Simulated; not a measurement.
We consider cubic perovskite PbTiO3 (cubic high-temperature phase), described by PBE (plane waves, PAW).

Input file:

Input:
```yaml
crystal:
  lattice:
    - [3.9927953199, 0.0, 0.0]
    - [0.0, 3.9927953199, 0.0]
    - [0.0, 0.0, 3.9927953199]
  atoms:
    - { symbol: Ti, position: [0.5, 0.5, 0.5] }
    - { symbol: Pb, position: [0.0, 0.0, 0.0] }
    - { symbol: O, position: [0.5, 0.0, 0.5] }
    - { symbol: O, position: [0.0, 0.5, 0.5] }
    - { symbol: O, position: [0.5, 0.5, 0.0] }
basis:
  ecutwfc: 520
  ecutrho_ratio: 4
  xc_grid: 2
kpoints:
  mp_grid: { grid: [8, 8, 8] }
hamiltonian:
  xc: pbe
  dispersion: none
  pseudopotentials: { kind: paw }
scf:
  occupations: { method: fermi_dirac, width: 0.01 }
  convergence: { dr2_threshold: 0.0000000005 }
output:
  forces: true
  stress: true
  eigenvalues: true
```

From the output:

```
Crystal: 5 atoms, lattice volume = 63.655 Å³
Basis set: ecut = 520 eV, 1743 PW (Γ), exchange–correlation on 60×60×60 points (8 copies of the dense FFT grid, shifted against one another)
Bands: 27, of which v1, the nominal top of the filled ones, is band 22 counted from 1 (21 counted from 0)
Symmetry: 48 space group operations
Space group: Pm-3m (ITA 221), of the structure as read, at distance tolerance 4.0e-5 Å
k-points: 35 of 512
Functional: x = pbe(κ = 0.804, μ = 0.2195149727645171), c = pbe(β = 0.06672455060314922)
SCF iter   1: F=—  HF=-16112.342750 eV  |F-HF|=—  |Δ(HF+E_count)|=         —  Δρ=1.54e-3  dr2=1.23e-3
SCF iter   2: F=—  HF=-16112.342853 eV  |F-HF|=—  |Δ(HF+E_count)|=   1.03e-4  Δρ=7.89e-4  dr2=4.13e-4
  ...
SCF iter   6: F=—  HF=-16112.342704 eV  |F-HF|=—  |Δ(HF+E_count)|=   3.01e-8  Δρ=3.06e-6  dr2=5.12e-9
SCF iter   7: F=-16112.342704 eV  HF=-16112.342704 eV  |F-HF|=7.64e-11  |Δ(HF+E_count)|=   2.26e-9  Δρ=6.84e-7  dr2=2.17e-10
SCF 1 converged in 7 iterations: F = -16112.342704 eV  dr2 = 2.17e-10
SCF converged after 7 iterations
Free energy (F): -16112.342704 eV
Internal energy: -16112.342704 eV  (E = F + TS)
E sigma→0 (E₀):  -16112.342704 eV
Fermi energy:    10.960679 eV
--- Forces (eV/Å), atoms counted from 1 ---
  atom   1  Ti     0.00000000    -0.00000000    -0.00000000
  atom   2  Pb    -0.00000000    -0.00000000    -0.00000000
  atom   3  O      0.00000000    -0.00000000    -0.00000000
  atom   4  O      0.00000000     0.00000000     0.00000000
  atom   5  O      0.00000000    -0.00000000     0.00000000
--- Stress (GPa, compression-positive) ---
       -3.276595       0.000000       0.000000
        0.000000      -3.276595       0.000000
        0.000000       0.000000      -3.276595
  P = ⅓ Tr σ = -3.2766 GPa (-32.766 kbar)
```

The cell is one volume of an energy–volume scan, off the minimum.

Note: held by symmetry at 0 K, a high-temperature phase can be a saddle point.

The result took very roughly 5 core-seconds.
